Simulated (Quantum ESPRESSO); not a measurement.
Worked example: self-consistent single point of a (001) slab of Pb (cut from a parent of space group no. 194; 4 atoms in the cell) in Quantum ESPRESSO.

Method of the run: PBE, PseudoDojo standard norm-conserving (PBE) pseudopotentials (plane waves; Quantum ESPRESSO).

The change in words: lattice scaled in the plane by 0.98. Reference geometry:
```yaml
crystal:
  lattice:
    - [3.52437, 0.00000, 0.00000]
    - [-1.76218, 3.05219, 0.00000]
    - [0.00000, 0.00000, 22.62150]
  atoms:
    - { symbol: Pb, position: [0.00000, 0.00000, 0.69056] }
    - { symbol: Pb, position: [0.00000, 0.00000, 0.43648] }
    - { symbol: Pb, position: [0.33333, 0.66667, 0.30944] }
    - { symbol: Pb, position: [0.66667, 0.33333, 0.56352] }
```

Reference input (self-consistent single point, DFT, PBE, plane waves, PseudoDojo standard norm-conserving (PBE) pseudopotentials): ecutwfc = 65 Ry; occupations = smearing; smearing = fd; degauss = 0.0099958 Ry; mixing_mode = local-TF; potentials = {Pb: Pb.upf}; K_POINTS = automatic 11 11 1 0 0 0; conv_thr = 1e-10 Ry; mixing_beta = 0.2. This run's input differs from it in these lines:

```diff
@@ -10,3 +10,3 @@
     ibrav = 0,
-    celldm(1) = 6.66009411,
+    celldm(1) = 6.52689248,
     nat = 4,
@@ -28,4 +28,4 @@
 Pb    0.00000000    0.00000000    9.87390018
-Pb    0.00000000    2.03479598    6.99999696
-Pb    1.76218501    1.01739799   12.74769030
+Pb    0.00000000    1.99410014    6.99999696
+Pb    1.72694138    0.99705007   12.74769030
 K_POINTS automatic
@@ -35,3 +35,3 @@
   -0.50000000     0.86602540     0.00000000
-   0.00000000     0.00000000     6.41859391
+   0.00000000     0.00000000     6.54958538
```

Log, with long lists cut:

```
     Self-consistent Calculation

     iteration #  1     ecut=    65.00 Ry     beta= 0.20

     Threshold (ethr) on eigenvalues was too large:
     Diagonalizing with lowered threshold

     total energy              =    -559.06218943 Ry
     estimated scf accuracy    <       0.05341418 Ry

     iteration #  2     ecut=    65.00 Ry     beta= 0.20

     total energy              =    -559.05067789 Ry
     estimated scf accuracy    <       0.04303548 Ry

     iteration #  3     ecut=    65.00 Ry     beta= 0.20

     total energy              =    -559.05533214 Ry
     estimated scf accuracy    <       0.00240298 Ry

   [... 14 blocks of this kind left out ...]

     iteration # 18     ecut=    65.00 Ry     beta= 0.20

     total energy              =    -559.05500730 Ry
     estimated scf accuracy    <          7.4E-10 Ry

     iteration # 19     ecut=    65.00 Ry     beta= 0.20
     End of self-consistent calculation

     the Fermi energy is     4.2026 ev

!    total energy              =    -559.05500730 Ry
     estimated scf accuracy    <          8.4E-11 Ry
     smearing contrib. (-TS)   =      -0.00854412 Ry
     internal energy E=F+TS    =    -559.04646318 Ry

     convergence has been achieved in  19 iterations

     Forces acting on atoms (cartesian axes, Ry/au):

     atom    1 type  1   force =     0.00000000   -0.00000000    0.00061862
     atom    2 type  1   force =     0.00000000   -0.00000000   -0.01220888
     atom    3 type  1   force =     0.00000000    0.00000000    0.00363811
     atom    4 type  1   force =    -0.00000000   -0.00000000    0.00795215

     Total force =     0.015030     Total SCF correction =     0.000063

          total   stress  (Ry/bohr**3)                   (kbar)     P=        7.69
   0.00006900   0.00000000   0.00000000           10.15        0.00        0.00
   0.00000000   0.00006900   0.00000000            0.00       10.15        0.00
   0.00000000   0.00000000   0.00001882            0.00        0.00        2.77

   JOB DONE.
```

The run converged in 19 iterations. Against the reference run the free energy goes up by 6.0 meV/atom and the largest force moves little (0.313 to 0.314 eV/Å).

The starting cell comes from a database of computed structures (which also holds hypothetical and non-ambient phases and stackings), without a prior relaxation at this level. The slab is cut from that crystal, and its faces are unrelaxed. For this run, on top of that: lattice scaled in the plane by 0.98. The two faces of this cut differ, and no dipole correction was used.

Cost on one core of a shared machine: roughly 4 min.
